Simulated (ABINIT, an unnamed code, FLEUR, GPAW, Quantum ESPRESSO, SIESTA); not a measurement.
## NbH (Cmme, 4 atoms in the cell) computed with different codes at matched settings

Self-consistent single point.

```xyz
4
Lattice="1.8542 -2.4047 0.0000 1.8542 2.4047 0.0000 0.0000 0.0000 4.8273" Properties=species:S:1:pos:R:3 pbc="T T T"
Nb     1.8542    -1.2023     1.2978
Nb     1.8542     1.2023     3.5295
H      0.9271     0.0000     0.0000
H      2.7813     0.0000     0.0000
```

Shared settings, as the unnamed code writes them: kpoints.mp_grid.grid = 3 3 2; scf.occupations.method = gaussian; scf.occupations.width = 0.136 eV. Potentials and cutoffs stand in the table.

```csv
code,model,pressure (GPa),largest force (eV/Å),cutoff
unnamed code,"LDA (PW92), PAW files made with PBE",-11.47,0.082,default
SIESTA,"LDA PW92, numerical atomic orbitals TZP, PseudoDojo LDA standard norm-conserving potentials (rewritten from UPF to PSML)",-12.00,0.078,grid 300 Ry
Quantum ESPRESSO,"LDA (PZ), GBRV 1.5 ultrasoft (LDA) pseudopotentials",-11.59,0.079,40 Ry
GPAW,"LDA (Perdew-Wang 92), GPAW PAW datasets LDA (gpaw-data 1.0.1)",-12.29,0.098,800 eV
ABINIT,"LDA (PW92), norm-conserving pseudopotentials (PseudoDojo nc-sr-04 LDA standard)",-11.37,0.083,41 Ha
FLEUR,"LDA (Vosko-Wilk-Nusair), all-electron FLAPW (FLEUR), scalar-relativistic valence",–,0.019,Kmax 4.4 1/bohr
```

A dash marks a value that a program does not give, or that is left out as unsure.

On the unnamed code's run: spin polarisation is off.

The spread over the programs that give each value: pressure within 0.92 GPa; largest force within 0.079 eV/Å.

SIESTA uses small atom-centred bases, whose incompleteness enters pressures, forces and empty levels differently from a plane-wave cutoff. FLEUR treats all electrons, but the usual bases taken here (sphere radii, linearisation, local orbitals, empty states) were not tested for convergence, so the values are no reference for the others. The unnamed code's pressure is given at a fixed set of plane waves, as the other plane-wave codes print theirs; with its correction for the finite basis it is -11.41 GPa. The same LDA comes in different parametrisations, which differ slightly.

On the base mesh (11 11 7) the same programs gave: the unnamed code pressure -12.32 GPa; Quantum ESPRESSO pressure -12.44 GPa; ABINIT pressure -12.21 GPa; GPAW pressure -13.15 GPa; SIESTA pressure -12.75 GPa.

The values differ from the base mesh's, so the mesh still matters here: the table compares the programs at equal settings.

The starting cell comes from a database of computed structures (which also holds hypothetical and non-ambient phases and stackings), without a prior relaxation at this level. Its lattice was rescaled by a random factor within 2.5 % of one.

Keys are those of the unnamed code.
